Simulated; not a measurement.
The reference is MnAu4 (space group I4/m, No. 87; ferromagnetic; a cell from a computed database, its experimental status unchecked).

```xyz
5
Lattice="-3.2171 3.2171 1.9780 3.2171 -3.2171 1.9780 3.2171 3.2171 -1.9780" Properties=species:S:1:pos:R:3 pbc="T T T"
Mn     0.0000     0.0000     0.0000
Au     1.8999    -0.6540     1.9780
Au     1.3173     3.8712     0.0000
Au     2.5631     1.3173     0.0000
Au     0.6540     1.8999     1.9780
```

Cartesian axes are those of the cell as printed.

Computed with PBEsol, scalar-relativistic without spin-orbit coupling.

Now apply this change: an isotropic linear strain of −2.67 %; the atoms relax in the strained cell.

Stress of the strained cell less that of the base (GPa, compression positive):
```
   16.4     0.0     0.0
    0.0    16.4     0.0
    0.0     0.0    16.5
```

Question: Which secant stiffness values (nonlinear terms included at this strain) does this give?

Answer: B = −ΔP/(ΔV/V₀) with ΔV/V₀ = -0.0780: B (at held cell shape, above the free-shape value) ≈ 211 GPa.

As a check, the harmonic strain energy −½ V₀ Δσ:ε is 67 meV/atom; the computed energy rise is 60 meV/atom.

Other magnetic orders, which the real material may have, were not ruled out. No phonon test of stability was made.
